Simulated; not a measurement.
**Band edges of zincblende SiC (F-43m) under hydrostatic pressure**

Cell and atoms are relaxed with PBEsol to each stress (compression positive); bands and masses by PBEsol with spin-orbit coupling, rigid bands (plane waves, PAW).

CSi is modelled in the cubic space group F-43m (No. 216), the zinc blende structure, Pearson symbol cF8. Lattice parameters: a = 4.3568 Å, b = 4.3568 Å, c = 4.3568 Å, α = 90.00°, β = 90.00°, γ = 90.00°. Si on 4c is coordinated by 4 C at 1.887 Å (tetrahedral). C on 4a is surrounded by 4 Si at 1.887 Å (tetrahedral). (Neighbours: up to the widest gap in distance over summed covalent radii, below 1.35, at either atom.)
(The calculation used a cell of 2 atoms; values per cell refer to that cell.)

```csv
stress (GPa),ln(V/V₀) (%),gap (eV),mean mₑ*
-2.00,0.92,1.248,0.30
0,0,1.239,0.30
2.00,-0.89,1.233,0.29
5.00,-2.16,1.220,0.29
10.00,-4.16,1.202,0.29
```

 Masses are conductivity masses at 300 K in electron masses, harmonic means over x, y and z.

Problem. Estimate the bulk modulus from the two loads next to zero.

Solution. B ≈ −Δp/Δln V = 4.00 GPa/1.81 % = 220 GPa (PBEsol), a mean over this interval.

Problem. How fast does the gap move on either side of zero load?

Solution. Under tension, (1.248 − 1.239) eV over -2.00 GPa = -5 meV/GPa, or about 1.0 eV per unit ln V; under compression, (1.202 − 1.239) eV over 10.00 GPa = -4 meV/GPa, or about 0.9 eV per unit ln V. The two slopes part by about 1 meV/GPa; gaps are resolved to about 0.01 eV, which allows 6 meV/GPa, so these rows don't tell them apart.

Masses are those of dilute carriers in rigid bands with one relaxation time, without polarons. Third decimals of gaps are kept for the arithmetic. Every relaxation keeps the zincblende phase (space group F-43m under this load), so a transition, a distortion that breaks the symmetry or fracture can't show.
